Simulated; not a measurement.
A 83-atom cell of Si vacancy in beta Si3N4, charge −1, off equilibrium (a step of a relaxation). The numbers are results of PBE, PAW (plane waves to 420 eV), not measurements. 2×2×2 shifted k-points, spin-polarised from a moment of 3 μB. The relaxation began from the geometry relaxed at the charge before, with small random moves.

```
83
Lattice="7.664 0.000 0.000 0.000 13.274 0.000 0.000 0.000 8.780" Properties=species:S:1:pos:R:3 pbc="T T T"
Si     1.437     5.459     0.733
Si     1.606     8.178     2.193
Si     2.243    11.740     0.727
Si     2.411     1.164     2.188
Si     3.598     3.916     2.199
Si     4.051     9.339     0.731
Si     5.244    12.130     0.726
Si     5.433     1.555     2.188
Si     6.076     4.987     0.734
Si     6.270     7.775     2.184
Si     7.458    10.572     2.189
N      0.036     4.470     0.744
N     -0.006     8.837     2.190
N      1.070     2.181     2.290
N      1.399    11.268     2.192
N      1.447     6.441     2.195
N      2.435     0.195     0.725
N      2.447     8.641     0.730
N      2.855     4.471     0.734
N      3.813     2.199     2.214
N      3.853    11.066     0.728
N      4.864     8.824     2.194
N      5.206     4.635     2.213
N      5.279    13.072     2.195
N      6.201     6.803     0.732
N      6.027     2.198     0.724
N      6.646    11.075     0.728
Si     0.186     2.694     3.619
Si     1.395     5.479     3.654
Si     1.607     8.170     5.121
Si     2.237    11.732     3.658
Si     2.387     1.180     5.120
Si     3.610     3.937     5.124
Si     4.052     9.330     3.657
Si     5.243    12.113     3.653
Si     5.420     1.534     5.121
Si     6.050     5.104     3.655
Si     6.274     7.795     5.122
Si     7.456    10.568     5.119
N     -0.005     4.443     3.661
N      0.002     8.841     5.120
N      0.980     2.203     5.117
N      1.395    11.262     5.119
N      1.423     6.435     5.123
N      2.415     0.188     3.663
N      2.449     8.633     3.659
N      2.813     4.467     3.664
N      3.806     2.209     5.118
N      3.849    11.059     3.657
N      4.860     8.823     5.121
N      5.208     4.661     5.121
N      5.264    13.063     5.120
N      6.238     6.844     3.658
N      6.248     1.998     3.662
N      6.650    11.077     3.656
Si     0.188     2.696     6.609
Si     1.397     5.474     6.588
Si     1.607     8.165     8.049
Si     2.236    11.729     6.578
Si     2.414     1.167     8.045
Si     3.621     3.927     8.035
Si     4.050     9.334     6.585
Si     5.243    12.115     6.583
Si     5.431     1.548     8.051
Si     6.057     5.102     6.587
Si     6.264     7.779     8.058
Si     7.458    10.566     8.047
N     -0.004     4.443     6.590
N     -0.004     8.831     8.051
N      1.068     2.174     7.943
N      1.397    11.267     8.044
N      1.454     6.432     8.049
N      2.426     0.184     6.569
N      2.448     8.630     6.584
N      2.819     4.473     6.581
N      3.814     2.208     8.001
N      3.848    11.061     6.590
N      4.861     8.824     8.049
N      5.205     4.661     8.036
N      5.281    13.071     8.041
N      6.234     6.844     6.584
N      6.244     2.010     6.572
N      6.647    11.070     6.581
```

**Question.** Which atoms (counted from 1) feel the largest forces, and how much energy is released by the end of this relaxation?

**Answer.** 
```csv
atom,Fx,Fy,Fz,size (eV/Å)
N26,0.41,-0.60,0.11,0.73
Si9,-0.30,0.40,0.12,0.52
Si4,-0.28,0.33,0.01,0.44
Si60,-0.26,0.31,-0.09,0.41
Si56,0.27,-0.03,0.29,0.40
Si61,-0.20,0.20,0.23,0.37
```
Relaxation lowers the energy by 0.11 eV.
